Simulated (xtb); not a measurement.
xtb 6.7.1, GFN1-xTB: Fe(Br)2(dme) (C[O]1CC[O](C)->[Fe]<-1([Br])[Br]), charge 0, multiplicity 5, 19 atoms. The geometry is a generated start, not checked to be a minimum at this level.

```json
{
 "method": "GFN1-xTB",
 "--acc": "1 (default)",
 "--etemp (K)": "300 (default)",
 "detailed input (--input)": "none: ANC optimiser, Lindh (1995) Hessian, microcycle=20, maxdispl=1.0, hlow=0.01 (default)",
 "basis_functions": "74",
 "valence_electrons": "60"
}
```

```xyz
19

Fe     2.0410    -0.0134     0.1221
Br     2.0499    -2.1116     0.9667
Br     3.5186     1.6649    -0.0422
C     -0.2120     0.6465     2.5120
O      0.0521     0.7962     1.1256
C     -1.0471     0.4283     0.3062
C     -0.6633     0.7003    -1.1515
O      0.4033    -0.1259    -1.5924
C     -0.0095    -1.3859    -2.1064
H      0.6890     0.9629     3.0335
H     -0.4333    -0.3974     2.7565
H     -1.0543     1.2806     2.8079
H     -1.9282     1.0251     0.5753
H     -1.2781    -0.6378     0.4528
H     -0.2947     1.7308    -1.2316
H     -1.5386     0.5681    -1.8001
H     -0.5314    -1.9806    -1.3520
H      0.8959    -1.9087    -2.4066
H     -0.6593    -1.2425    -2.9760
```

Charge 0 and multiplicity 5 are set for this test and not shown to be the ground state. GFN-xTB has no spin term: --uhf 4 sets the occupations alone.

The structure is relaxed from this start with --opt LEVEL for the levels crude, sloppy, loose, lax, normal, tight, vtight, extreme, once each. Up to the end of the extreme run atoms move by at most 0.45 Å along an axis.

Problem. What is the loosest level that ends within 5 meV of the extreme run, and how many cycles does it take?

Solution. lax: 13 cycles against 40, ending 3.9 meV above.

```csv
level,cycles,energy above the extreme run (meV),gradient norm (eV/Å)
crude,3,21,0.18
sloppy,5,14,0.11
loose,8,8.8,0.072
lax,13,3.9,0.069
normal,22,0.59,0.021
tight,29,0.073,0.017
vtight,39,under 0.01,0.0025
extreme,40,—,0.0017
```
